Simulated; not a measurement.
Consider a (001) superlattice of 6 layers of CdO and 6 of ZrN (both in the rock salt type), in-plane lattice that of ZrN; the cell holds Cd6O6Zr6N6.

Computed with PBE (plane waves to 420 eV, PAW). Scalar-relativistic, without spin–orbit coupling. Its k-point mesh 11×11×2, Fermi–Dirac width 0.05 eV.

### Question
Predict its period.

### Answer
- period: 30.02 Å
- in-plane lattice vector: 3.250 Å
- strain of bulk CdO held on this lattice, in plane and along the normal: -3.59 %, then +4.44 %
- band offsets: not given, since the middle of a layer isn't like its bulk (the averaged potential bends, or planes rumple or pair)
